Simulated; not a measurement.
Functionals compared on the (10-10) surface of Ti3Al in its 1x1 cell (cut with top plane 2 Ti, bottom plane 2 Ti), outermost plane spacing 0.82 Å in the ideal cut, in the program (plane waves, PAW). The structure was relaxed with PBE; the other rows are single points on it, each with its references at the same level. Cutoff 420 eV (500 eV for r2SCAN).

Set-up: 24 atoms, Al6Ti18, 13.3 Å thick at the start; mesh 8x7x1; 0.1 eV smearing; dipole correction on; all atoms relaxed; held to the start's symmetry, so lower structures may exist; no spin, no spin-orbit, no U. These notes are the PBE run's.

```json
[
 {"functional": "PBE", "surface energy (J/m²)": "2.03", "work function of the top face (eV)": "3.55", "rough cost of the single point": "–"},
 {"functional": "LDA", "surface energy (J/m²)": "2.28", "work function of the top face (eV)": "3.80", "rough cost of the single point": "roughly 4 core-minutes"},
 {"functional": "PBEsol", "surface energy (J/m²)": "2.21", "work function of the top face (eV)": "3.61", "rough cost of the single point": "about 4 core-minutes (a rough figure)"},
 {"functional": "RPBE", "surface energy (J/m²)": "___", "work function of the top face (eV)": "___", "rough cost of the single point": "roughly 3 core-minutes"},
 {"functional": "r2SCAN", "surface energy (J/m²)": "2.20", "work function of the top face (eV)": "3.54", "rough cost of the single point": "around 8 core-minutes (rough)"}
]
```

### Question
Fill in the missing entries.

### Answer

- RPBE, surface energy (J/m²): 1.89
- RPBE, work function of the top face (eV): 3.41

The program is an electronic-structure code.
